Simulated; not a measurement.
Step 4 of the relaxation of N on the O site + O vacancy in polar orthorhombic ZrO2, charge +1: positions (Å) and forces (eV/Å). All values below come from PBE, PAW (plane waves to 420 eV). 2×2×2 shifted k-points, no spin polarisation. The relaxation began from host sites, with small random moves.

```
95
Lattice="10.6476 0.0000 0.0000 0.0000 10.1959 0.0000 0.0000 0.0000 10.2564" Properties=species:S:1:pos:R:3:forces:R:3 pbc="T T T"
Zr    -0.0089     1.4488     1.4138    0.0721   -0.1076   -0.1725
Zr     2.4836     1.3485     3.8822   -0.0938    0.0789    0.0316
Zr     2.7789     3.6512     1.2876   -0.0616   -0.1138   -0.0772
Zr     5.1371     3.7400     3.8565   -0.0363   -0.1056   -0.0142
O      0.8503     0.2241     2.9266    0.0179   -0.0117    0.0474
N      1.2642     2.4250     0.0847    0.0796   -0.0252   -0.1071
O      1.3928     2.7407     2.6685   -0.0007    0.0245    0.1016
O      3.3513     4.7287     3.1534    0.0085    0.0394    0.0572
O      3.9104     2.3421    -0.0047    0.0260    0.0352    0.0067
O      4.0684     2.3349     2.5749   -0.0015    0.0273    0.0422
O      4.5983     4.7320     0.5938    0.0411    0.0554    0.0059
Zr     0.1287     1.3694     6.4650    0.0380   -0.0648    0.0981
Zr     2.5396     1.4846     8.8611   -0.1661    0.0513    0.1420
Zr     2.8473     3.7587     6.4006   -0.0359   -0.0799    0.1187
Zr     5.1762     3.7660     9.0276   -0.0327   -0.1045    0.0107
O      0.7875     0.3124     8.2507    0.0107    0.0418   -0.0593
O      1.1900     2.7059     5.1854    0.0052    0.0237   -0.0501
O      1.4535     2.7856     7.6926    0.0136    0.0228   -0.0323
O      1.9142     0.3214     5.6657    0.0232   -0.0004   -0.0446
O      3.3964     4.7765     8.2544    0.0019    0.0109   -0.0398
O      3.8683     2.3671     5.1473    0.0169    0.0168   -0.0121
O      4.1204     2.4147     7.6941    0.0437    0.0036   -0.0387
O      4.5832     4.7941     5.6692    0.0407    0.0261   -0.0031
Zr     0.1864     6.4543     1.3487   -0.0254    0.0271   -0.1225
Zr     2.5046     6.3898     3.9527   -0.0847   -0.0167    0.0400
Zr     2.9335     8.6522     1.4565   -0.0387   -0.0692   -0.1375
Zr     5.1799     8.8655     3.9321    0.0656    0.0905    0.0179
O      0.6958     5.4436     3.1750    0.0220   -0.0130    0.0437
O      1.2906     7.9304     0.1163    0.0807    0.0432    0.0644
O      1.4904     7.7535     2.6761    0.0248   -0.0138    0.0243
O      1.9298     5.4020     0.5783   -0.0220    0.0636    0.0042
O      3.4144     9.8417     3.1610   -0.0041   -0.0591   -0.0683
O      3.9267     7.4084     0.0806    0.0017   -0.0188    0.0646
O      4.1402     7.4452     2.6311   -0.0014    0.0110    0.0063
O      4.3833     9.9225     0.5735   -0.0580   -0.0411    0.0236
Zr     0.1475     6.4579     6.4971    0.0185    0.0952    0.1276
Zr     2.4975     6.4297     9.0266   -0.0499   -0.0106   -0.0020
Zr     2.8061     8.8476     6.4660   -0.0995    0.0656    0.1372
Zr     5.1374     8.8519     9.0213    0.0001    0.1055   -0.0037
O      0.7136     5.4345     8.3395   -0.0084    0.0131   -0.0493
O      1.1860     7.8256     5.2202    0.0134   -0.0212   -0.0064
O      1.4566     7.8057     7.7749    0.0252   -0.0376   -0.0404
O      1.9063     5.4256     5.7346    0.0254    0.0173   -0.0406
O      3.3680     9.8769     8.2862    0.0628   -0.0718   -0.0278
O      3.8550     7.4810     5.1983    0.0255   -0.0226   -0.0360
O      4.1168     7.4902     7.7626    0.0217   -0.0380   -0.0189
O      4.5921     9.8716     5.7282    0.0111   -0.0231   -0.0554
Zr     5.4836     1.3615     1.3057    0.0243    0.0001   -0.0831
Zr     7.7975     1.3782     3.9125    0.0394   -0.0664   -0.0498
Zr     8.1108     3.7938     1.3636    0.0065   -0.1171   -0.1192
Zr    10.4711     3.7884     3.9426    0.0516   -0.1208   -0.0446
O      6.0506     0.3304     3.1298   -0.0149   -0.0559    0.0591
O      6.5244     2.7364     0.0585   -0.0058    0.0298    0.0212
O      6.7337     2.7277     2.6133   -0.0050    0.0281    0.0207
O      7.2272     0.3077     0.5716   -0.0362    0.0004    0.0138
O      8.6874     4.7977     3.1690   -0.0260    0.0829    0.0543
O      9.1228     2.4112     0.1070   -0.0812    0.0158    0.0106
O      9.3707     2.4353     2.6924    0.0014    0.0221    0.0315
O      9.9568     4.7370     0.6612   -0.0453    0.0508    0.0211
Zr     5.4975     1.3619     6.4394    0.0262    0.0221    0.1096
Zr     7.8160     1.3662     9.0217    0.0901   -0.0613    0.0657
Zr     8.1503     3.7800     6.5006    0.0535   -0.1311    0.1227
Zr    10.5385     3.6941     9.1182    0.0522   -0.0810   -0.0200
O      6.0418     0.3420     8.2857   -0.0523   -0.0022   -0.0450
O      6.5123     2.7414     5.1799   -0.0104    0.0105   -0.0150
O      6.7818     2.7251     7.7522    0.0022    0.0367   -0.0581
O      7.2412     0.3207     5.6888   -0.0089    0.0194   -0.0091
O      8.7210     4.7789     8.3117   -0.0427   -0.0019   -0.0489
O      9.1672     2.3823     5.2349   -0.0225    0.0495    0.0023
O      9.4632     2.3741     7.8087   -0.0004    0.0263   -0.0139
O      9.9150     4.7833     5.7401   -0.0016   -0.0066   -0.0175
Zr     5.5219     6.4187     1.3085    0.0462   -0.0285   -0.1051
Zr     7.8167     6.4668     3.9138    0.0315    0.0735   -0.0032
Zr     8.1697     8.8360     1.3338    0.0933    0.1136   -0.0801
Zr    10.5141     8.8419     3.8926   -0.0563    0.0788   -0.0022
O      6.0447     5.4268     3.1348    0.0005    0.0303    0.0053
O      6.5371     7.8572     0.0601   -0.0429   -0.0236    0.0092
O      6.8058     7.8364     2.6215   -0.0330   -0.0443    0.0534
O      7.2750     5.4592     0.5680   -0.0210    0.0037    0.0180
O      8.7689     9.9389     3.0881   -0.0152    0.0182    0.0441
O      9.2317     7.4750     0.0594   -0.0164   -0.0368    0.0070
O      9.4707     7.5064     2.6213   -0.0018   -0.0188    0.0342
O      9.9995     9.9116     0.5233   -0.0448   -0.0124    0.0466
Zr     5.4791     6.4618     6.4648   -0.0231    0.0653    0.0746
Zr     7.8337     6.4760     9.0012    0.1152    0.0721    0.0410
Zr     8.1469     8.8445     6.4533    0.0781    0.0731    0.1184
Zr    10.4992     8.8599     9.0114    0.0522    0.1154    0.0568
O      6.0546     5.4493     8.2821   -0.0172    0.0061   -0.0386
O      6.5221     7.8272     5.1958   -0.0179   -0.0208   -0.0250
O      6.7773     7.8475     7.7448   -0.0407   -0.0227   -0.0110
O      7.2553     5.4476     5.7352    0.0051    0.0105   -0.0288
O      8.7359     9.8917     8.2488   -0.0506    0.0032   -0.0590
O      9.1870     7.4893     5.1839   -0.0151   -0.0302   -0.0342
O      9.4328     7.4948     7.7476   -0.0332   -0.0667   -0.0470
O      9.9154     9.8989     5.6561   -0.0040   -0.0296   -0.0389
```

The cell's energy here lies 0.016 eV above the relaxed end, reached after 7 steps.
